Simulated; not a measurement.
# TiB2 (0 0 1) on wurtzite AlN (0 0 1) (film strained to the substrate, started from cuts of the bulks and a machine-learned relaxation; slabs Al6N6 and Ti3B6, both on formula)

A periodic stack without vacuum, TiB2 (0 0 1) on wurtzite AlN (0 0 1) (film strained to the substrate, started from cuts of the bulks and a machine-learned relaxation; slabs Al6N6 and Ti3B6, both on formula): substrate slab Al6N6, film Ti3B6, surface cells [[0, 1], [-1, 0]] and [[0, 1], [-1, 0]], film strained by +3.2 and +3.2 %, outermost planes N/Al and B/Ti as cut, which need not be the usual terminations.

The start was prepared with a machine-learned potential, and the result is one stationary point, with the in-plane cell held and forces under 0.04 eV/Å. Ti sits straight above N at one interface and B straight above Al at the other, a registry that symmetry can hold and that was not checked to be a minimum, so a sideways shift of the film may lower the energy; the film can end far from its bulk form.

The numbers are results of PBE (plane waves to 420 eV, PAW), not measurements. Spin–orbit coupling is left out; the runs are not spin-polarised; PBE gaps are too small against experiment. Its k-point mesh 11×11×1, Fermi–Dirac width 0.05 eV.

```
Property                                                                                    Value
--------------------------------------------------------------------------------  ---------------
interface area                                                                             8.5 Å²
period                                                                                    25.25 Å
heights between the nearest atoms of the two slabs at the two interfaces          2.23 and 2.00 Å
Al–Ti contacts across the interfaces within 1.22 times the sum of covalent radii   3, mean 3.16 Å
N–Ti contacts across the interfaces within 1.22 times the sum of covalent radii    1, mean 2.00 Å
Al–B contacts across the interfaces within 1.22 times the sum of covalent radii    1, mean 2.23 Å
```

```xyz
21
Lattice="3.1291 0.0002 0.0963 1.5642 2.7110 0.0477 0.7680 -0.9070 25.2854" Properties=species:S:1:pos:R:3 pbc="T T T"
Al     2.0926     0.9041     1.6443
Al     3.5776     1.8074     4.2068
N      2.0322     0.9037     3.5446
N      3.6755     1.8079     1.1004
Al     1.9337     0.9032     6.6747
Al     3.4186     1.8064     9.2382
N      1.8734     0.9027     8.5730
N      3.5174     1.8069     6.1055
Al     1.7747     0.9021    11.7054
Al     3.2593     1.8052    14.2786
N      1.7143     0.9016    13.6029
N      3.3584     1.8058    11.1366
Ti     1.5742     0.9009    18.0082
B      3.1867    -0.0028    16.5042
B      3.1862     1.8044    16.5122
Ti     1.4751     0.9008    21.1785
B      3.0895    -0.0028    19.6347
B      3.0891     1.8046    19.6404
Ti     1.3782     0.9008    24.2880
B      2.9901    -0.0029    22.8136
B      2.9898     1.8044    22.8170
```
